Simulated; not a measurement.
Functionals compared on the (0001) surface of corundum in its 1x1 cell (cut with top plane Al, bottom plane Al), relaxed from an ideal cut (the real face may reconstruct), outermost plane spacing 0.49 Å in the ideal cut (one of several cuts of this face), with 2 Al a cell over the bulk's ratio, in the program (plane waves, PAW). The structure was relaxed with PBE; the other rows are single points on it, each with its references at the same level. The ionisation potential runs from the bulk's valence band top, lined up with the slab, to the vacuum level; it isn't the work function, which starts at the slab's Fermi level. Cutoff 420 eV (500 eV for r2SCAN).

Model: 27-atom slab, Al12O15, 11.4 Å thick at the start, 6x6x1 mesh, Fermi-Dirac 0.025 eV, dipole correction, all atoms relaxed; held to the start's symmetry, so lower structures may exist; no spin (no spin-polarised run to compare, though such a face may carry moments), no spin-orbit, no U. The slab shows no gap on its mesh. These notes are the PBE run's.

| functional | ionisation potential (eV) | rough cost of the single point |
|---|---|---|
| PBE | 8.68 | – |
| LDA | ___ | very roughly 40 core-seconds |
| PBEsol | 8.72 | roughly 40 core-seconds |
| RPBE | 8.64 | roughly 40 core-seconds |
| r2SCAN | 9.26 | around 80 core-seconds (rough) |

Question: What belongs in the gaps?

Answer: 
- LDA, ionisation potential (eV): 8.85

The program is a quantum-chemistry and plane-wave code.
